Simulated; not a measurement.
**What x(Cu) = 0.5, 4 atoms, R3m does to BeS**

Take BeS in the zinc blende structure (space group F-43m, No. 216; a = 4.838 Å) as the base.

The other end (x = 1) is CuS in the zinc blende structure (space group F-43m, No. 216; a model cell, its experimental status unchecked): 16.82 Å³/atom, gap zero; this end may not be an ambient phase.

It is then changed as follows: a fraction x = 0.5 of the Be sites is given to Cu, ordered in a cell of 4 atoms (starting symmetry R3m) and fully relaxed.

All numbers come from PBEsol (PAW; 420 eV plane waves; without spin-orbit coupling). k-mesh 16×16×16 (Γ-centred); smearing 0.05 eV (Fermi–Dirac), for the changed cell.

The volume per atom goes up by 1.300 Å³ (14.15 Å³ → 15.46 Å³) and the density goes up by 1.26 g/cm³, from 2.41 g/cm³ to 3.67 g/cm³. The band gap becomes zero (base: 2.91 eV) and the mixing energy amounts to +0.04 eV/atom (to 0.01 eV only: unlike meshes or grids) (against an end that may be hypothetical). The mean first-shell distances comes out as Be–S 2.107 Å (end compound 2.095 Å), Cu–S 2.214 Å (end compound 2.219 Å).

Final structure:

```xyz
4
Lattice="1.7396 1.0043 5.8974 -1.7396 1.0043 5.8974 0.0000 -2.0087 5.8974" Properties=species:S:1:pos:R:3 pbc="T T T"
S      0.0000     0.0000     2.0965
S      0.0000     0.0000    11.1487
Be     0.0000     0.0000    17.6835
Cu     0.0000     0.0000     8.8787
```

These are small ordered cells, not random alloys; other orderings at the same x differ. Stability against distortions was not tested. All final runs are without spin polarisation. An odd electron count without spin: BeCuS2 and CuS.
